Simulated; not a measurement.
Adsorption energy and surface dipole of Cl on the 1x1 (001) (indexed on the two-atom tetragonal cell) surface of TiAl (cut with top plane Al), one in a 2x2 cell, started at the site 'bridge Al-Al (span 2.8 Å)', worked from the runs' numbers; total energies count from the potentials' own zero.

The numbers are results of RPBE, at the PBE geometry (plane waves to 420 eV, PAW), not measurements.

Model: 21-atom slab, 7.9 Å thick at the start under the adsorbate (thin: gaps and levels are the slab's own), 5x5x1 mesh, Fermi-Dirac 0.1 eV, dipole correction, single point; on the structure that PBE left under its start's symmetry; no spin, no spin-orbit, no U, no dispersion correction. At the end it is bonded to 2 Al. In PBE it is, or lies within 0.03 eV of, the lowest of the starts that converged; the order may differ at this level.

```
quantity                                                            value
----------------------------------------------------------  -------------
slab with the adsorbate                                     -27604.963 eV
clean slab, same cell and mesh                              -26519.245 eV
reference, ½ Cl2(g)                                          -1083.309 eV
area of the cell                                                 31.93 Å²
change of the step from the bottom to the top vacuum level       0.212 eV
```

What is the adsorption energy against this reference?

E(slab + adsorbate) − E(slab) − E(reference) = -2.41 eV, so in this state the adsorbate is more stable than in the reference, at a coverage of 3.13 a nm².

What dipole does adsorption add to the slab along the outward normal (Helmholtz relation, ε₀ = 0.005526 e/(V·Å))?

p = −ε₀·A·ΔV = -0.037 e·Å = -0.18 D; its negative end points to the vacuum, which raises the vacuum level.
